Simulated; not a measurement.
A computed series for Na2Te: response to strain

The parent structure is Na₂Te in the anti-fluorite structure (space group Fm-3m, No. 225; a = 7.2460 Å).

Strains are applied to the cell and any free atomic positions relax.

Computed with PBEsol, no spin-orbit coupling.

```json
[
 {"isotropic strain (%)": "-3", "pressure (GPa)": "2.3"},
 {"isotropic strain (%)": "-2.5", "pressure (GPa)": "?"},
 {"isotropic strain (%)": "-2", "pressure (GPa)": "1.4"},
 {"isotropic strain (%)": "0", "pressure (GPa)": "0.0"},
 {"isotropic strain (%)": "1", "pressure (GPa)": "-0.6"},
 {"isotropic strain (%)": "1.5", "pressure (GPa)": "-0.8"},
 {"isotropic strain (%)": "2", "pressure (GPa)": "-1.1"},
 {"isotropic strain (%)": "2.5", "pressure (GPa)": "-1.3"},
 {"isotropic strain (%)": "3", "pressure (GPa)": "-1.5"}
]
```

Q: Fit P = P₀ − Bδ + Cδ² with δ = (1 + ε)³ − 1 to the rows shown and predict the withheld row.

A: Least squares on the printed values gives P₀ = 0.0 GPa, B = 21.2 GPa, C = 55.4 GPa (largest residual 0.1 GPa); this predicts 1.8 GPa, and the run gives 1.8 GPa, in agreement.

No phonon test of stability was made.
